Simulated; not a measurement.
## Ag-slab (2×2) on WSe2 (√3×√3), started at antiparallel, no shift (WSe2 trigonal-prismatic (1H); layers strained to one cell); the local minimum reached from a spacing of 2.9 Å, and another start can end elsewhere

All values below come from PBE+D3(BJ) (plane waves to 420 eV, PAW). Scalar-relativistic, without spin–orbit coupling; with elements this heavy it can move edges by tenths of an eV. Its k-point mesh 9×9×1, Fermi–Dirac width 0.05 eV. A dipole correction is on.

The gap between facing atomic planes is 2.73 Å and the step of the vacuum level across the stack (top less bottom) is +0.59 eV. The in-plane strain of Ag-slab against the same thin slab relaxed alone is -0.6 %. The interaction energy of the frozen layers is -58.0 meV/Å². The interaction energy without the D3 term at this geometry is +0.5 meV/Å² and the work functions of the lower and upper faces comes out as 4.00 and 4.58 eV. The estimate of the barrier from a rigid shift of the sheet's edges is withheld, since binding this strong or this close can mix the sheet's bands with the metal's and the work function of the free Ag-slab face comes out as 4.51 eV. The electron barrier by the Schottky–Mott rule, from the layers frozen as in the stack comes out as 1.10 eV.

```yaml
crystal:
  lattice:
    - [5.69061, 0.00000, 0.00000]
    - [-2.84531, 4.92822, 0.00000]
    - [0.00000, 0.00000, 31.30900]
  atoms:
    - { symbol: Se, position: [0.33340, 0.99999, 0.29005] }
    - { symbol: Se, position: [0.66659, 0.66660, 0.29005] }
    - { symbol: Se, position: [0.00001, 0.33341, 0.29005] }
    - { symbol: W, position: [0.33327, 0.33327, 0.34384] }
    - { symbol: W, position: [0.66673, 0.00000, 0.34384] }
    - { symbol: W, position: [0.00000, 0.66673, 0.34384] }
    - { symbol: Se, position: [0.33362, 0.00001, 0.39781] }
    - { symbol: Se, position: [0.66639, 0.66638, 0.39781] }
    - { symbol: Se, position: [0.99999, 0.33361, 0.39781] }
    - { symbol: Ag, position: [0.00000, 0.00000, 0.48533] }
    - { symbol: Ag, position: [0.99997, 0.49550, 0.48499] }
    - { symbol: Ag, position: [0.49553, 0.00003, 0.48499] }
    - { symbol: Ag, position: [0.50450, 0.50447, 0.48499] }
    - { symbol: Ag, position: [0.83436, 0.66636, 0.56067] }
    - { symbol: Ag, position: [0.83200, 0.16564, 0.56067] }
    - { symbol: Ag, position: [0.33333, 0.66667, 0.56053] }
    - { symbol: Ag, position: [0.33364, 0.16800, 0.56067] }
    - { symbol: Ag, position: [0.66667, 0.83333, 0.63576] }
    - { symbol: Ag, position: [0.66667, 0.33333, 0.63586] }
    - { symbol: Ag, position: [0.16667, 0.83333, 0.63576] }
    - { symbol: Ag, position: [0.16667, 0.33333, 0.63576] }
    - { symbol: Ag, position: [0.00000, 0.00000, 0.71217] }
    - { symbol: Ag, position: [0.00000, 0.50000, 0.71216] }
    - { symbol: Ag, position: [0.50000, 0.00000, 0.71216] }
    - { symbol: Ag, position: [0.50000, 0.50000, 0.71216] }
```
